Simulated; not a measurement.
InSb, thickness series

Consider InSb in the zinc blende structure (space group F-43m, No. 216; a = 6.520 Å). Axes: x, y, z lie along the cube axes.

Free-standing slabs (2 atom(s) a layer) normal to [110] with 15 Å of vacuum; in-plane cell held at bulk.

Level of theory: PBEsol/PAW, no spin-orbit coupling, earlier PAW set.

### Question
Only one of these has no band gap. Which?
A. 3 layers
B. 2 layers
C. 7 layers
D. 4 layers
E. 1 layer

### Answer
E, 1 layer. Computed: 3 layers: 0.13 eV; 4 layers: 0.72 eV; 7 layers: 0.42 eV; 1 layer: zero; 2 layers: 1.04 eV

With Sb present, leaving out spin-orbit coupling can change the band edges. The atoms were relaxed within each slab's symmetry, which holds the single layer flat; whether it would buckle or distort, and so open a gap, was not tested. The final runs are not spin-polarised. The zero or small gap of InSb can change with the level of theory.
